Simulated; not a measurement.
Take WC (space group P-6m2, No. 187; a = 2.913 Å, c = 2.837 Å) as the base.

Computed with r2SCAN, PAW, 500 eV (without spin-orbit coupling), earlier PAW set.

Before the change:

- Volume per atom: 10.42 Å³
- Band gap: zero

It is then changed as follows: O takes the place of C on all its sites; the structure is relaxed again.

Tabulated Pauling electronegativity and covalent radius: C 2.55, 0.76 Å; O 3.44, 0.66 Å.

Question: What happens to the volume per atom?

Answer: The volume per atom rises by 0.39 Å³, from 10.42 Å³ to 10.81 Å³.

Question: Estimate the effect on the band gap.

Answer: The band gap stays zero.

No phonon test of stability was made. As relaxed here, WO is a hypothetical phase, not in the database extracts checked. No Hubbard U is applied, and correlation can decide whether such a compound is a metal. The final runs are not spin-polarised. WO keeps the space group P-6m2 and six neighbours around each atom, but its cell changes shape markedly on relaxing: a shrinks to 2.725 Å and c grows to 3.362 Å.
